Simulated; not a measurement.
The parent structure is Cu in the fcc (Cu type) structure (space group Fm-3m, No. 225; a = 3.629 Å; relaxed with 0.1 eV smearing). Axes: x, y, z lie along the cube axes.

(Cell as relaxed with PBE.)

Levels (PAW, earlier PAW set): PBE (420 eV, scalar-relativistic without spin-orbit coupling); PBEsol (420 eV, without spin-orbit coupling).

Each level relaxes its own structure.

```json
[
 {"base": "volume per atom", "PBE": "11.95 Å³", "PBEsol": "11.31 Å³"},
 {"base": "lattice parameter a", "PBE": "3.629 Å", "PBEsol": "3.563 Å"},
 {"base": "band gap", "PBE": "zero", "PBEsol": "zero"}
]
```

The change: compressive biaxial strain of 4.77 % in the plane normal to [111], as in epitaxy on a mismatched substrate; the out-of-plane cell vector and the atoms relax.

```csv
quantity,PBE,PBEsol
mean in-plane stress (compression positive),+18.1 GPa,+21.3 GPa
energy relative to the base (free energy F),+57 meV/atom,+64 meV/atom
out-of-plane strain,+3.41 %,+3.46 %
```

PBE's in-plane stress lies 3.2 GPa below PBEsol's; PBE's energy relative to the base lies 7.1 meV/atom below PBEsol's; PBE's out-of-plane strain lies 0.043 % below PBEsol's. Neither level is exact; PBEsol is the comparison here, not a measurement.

Stability against distortions was not tested. The final runs are not spin-polarised.
